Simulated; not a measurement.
Consider Mg2Ge in the anti-fluorite structure (space group Fm-3m, No. 225; a = 6.364 Å).

Perturbation: an isotropic linear strain of +0.54 %; the atoms relax in the strained cell.

Levels (PAW): PBEsol (420 eV, scalar-relativistic without spin-orbit coupling); PBEsol+SOC (420 eV, with spin-orbit coupling).

The geometry is relaxed with PBEsol.

```
Property           Result
---------------  --------
PBEsol band gap   0.10 eV
PBEsol pressure  -0.8 GPa
```

With PBEsol+SOC at the same geometry, the band gap shrinks from 0.10 eV to 0.03 eV but stays open; the pressure is still -0.8 GPa.

Single points use the geometry relaxed with PBEsol. The spin-orbit shifts are approximate. Stability against distortions was not tested. The small gap is PBEsol's: semilocal functionals underestimate the gaps of semiconductors such as Mg2Ge.
